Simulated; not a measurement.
Starting structure for a constructed model of the (100) surface of fcc Ir, a pseudomorphic layer of Os in the host's stacking (bottom of the slab: a bare face, its two planes held).

```yaml
crystal:
  lattice:
    - [2.73720, 0.00000, 0.00000]
    - [0.00000, 2.73720, 0.00000]
    - [0.00000, 0.00000, 28.00000]
  atoms:
    - { symbol: Ir, position: [0.50000, 0.50000, 0.28696] }
    - { symbol: Ir, position: [0.00000, 0.00000, 0.35609] }
    - { symbol: Ir, position: [0.50000, 0.50000, 0.42521] }
    - { symbol: Ir, position: [0.00000, 0.00000, 0.49434] }
    - { symbol: Ir, position: [0.50000, 0.50000, 0.56346] }
    - { symbol: Ir, position: [0.00000, 0.00000, 0.63258] }
    - { symbol: Os, position: [0.50000, 0.50000, 0.71304] }
```

Calculation: PBE (plane waves to 420 eV, PAW).

Slab: 7 atoms, 11.9 Å thick at the start; k 14x14x1, smearing 0.1 eV, dipole-corrected; 2 atoms held, the rest relaxed; held to the start's symmetry, so lower structures may exist; no spin, no spin-orbit, no U. Held atoms (counted from 1): 1, 2.

Task: Which atoms move most when this structure relaxes, how far, and what energy is gained?

Result: the energy falls by 0.73 eV. It is one candidate, not shown to be the stable structure of the face. Moves over a fifth of the largest (Å, atoms counted from 1):

```json
[
 {"atom": "Os7", "Δx": "0.00", "Δy": "0.00", "Δz": "-0.39"}
]
```

Path of the relaxation:

```json
[
 {"step": "1", "E − E_final (eV)": "0.730", "largest force component (eV/Å)": "2.389"},
 {"step": "2", "E − E_final (eV)": "0.118", "largest force component (eV/Å)": "1.327"},
 {"step": "3", "E − E_final (eV)": "0.043", "largest force component (eV/Å)": "0.881"},
 {"step": "4", "E − E_final (eV)": "0.002", "largest force component (eV/Å)": "0.166"},
 {"step": "5", "E − E_final (eV)": "0.000", "largest force component (eV/Å)": "0.040"},
 {"step": "6", "E − E_final (eV)": "0.000", "largest force component (eV/Å)": "0.002"}
]
```
